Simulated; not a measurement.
Subject: the surface energy of the Mg(0001) slab, the mean of its two faces. Reaction: 6 Mg (hcp) → cell A.

Cell A: a slab of Mg (hcp, P6₃/mmc) cut along (0001), 6 atoms, hexagonal cell of 3.20 Å (8.8 Å²), symmetry P-3m1, 13.1 Å thick under 16 Å of vacuum, in-plane vectors held at the crystal's; planes from bottom to top: Mg × 6; all atoms within 0.5 Å of the crystal's sites, so no reconstruction; spin state with PBE: run without spin, k-point mesh 16×16×1.
```
CELL_PARAMETERS angstrom
      3.19519     0.00000     0.00000
     -1.59760     2.76712     0.00000
      0.00000     0.00000    29.01375
ATOMIC_POSITIONS crystal
  Mg 0.33333 0.66667 0.27503
  Mg 0.66667 0.33333 0.36548
  Mg 0.33333 0.66667 0.45536
  Mg 0.66667 0.33333 0.54464
  Mg 0.33333 0.66667 0.63452
  Mg 0.66667 0.33333 0.72497
```

Reference: Mg (hcp, P6₃/mmc), 2 atoms in the cell, a perfect crystal on lattice vectors that match the other cells', k-point mesh 16×16×9 on the run's own vectors.

Computed with an electronic-structure code (plane waves, PAW), the program's default PAW set, cutoff 420 eV. The structures are at rest with PBE, within the held lattices; other levels are single points on them. Neutral cells; Fermi-Dirac smearing of at most 0.10 eV in the solids, energies taken to zero width. The lattices are those relaxed with PBE, so at other levels the solids can be strained, which adds to the spread. A dispersion term (D3(BJ), or D4 for r2SCAN) was computed beside these levels and is taken off wherever the name lacks it. Static lattices, no vibrational contributions. No structure search was made; lower ones may exist. No correction for cell size.

Question: Predict the value from PBE.

Answer: 0.53 J/m², for 6 Mg (hcp) → cell A.

Question: How does the value move with the functional?

Answer: 
```json
[
 {"Level": "PBE+D3(BJ)", "value (J/m²)": "0.75", "less PBE": "0.22"}
]
```

The levels span 0.22 J/m², from PBE (0.53) to PBE+D3(BJ) (0.75).

The program is a first-principles code.
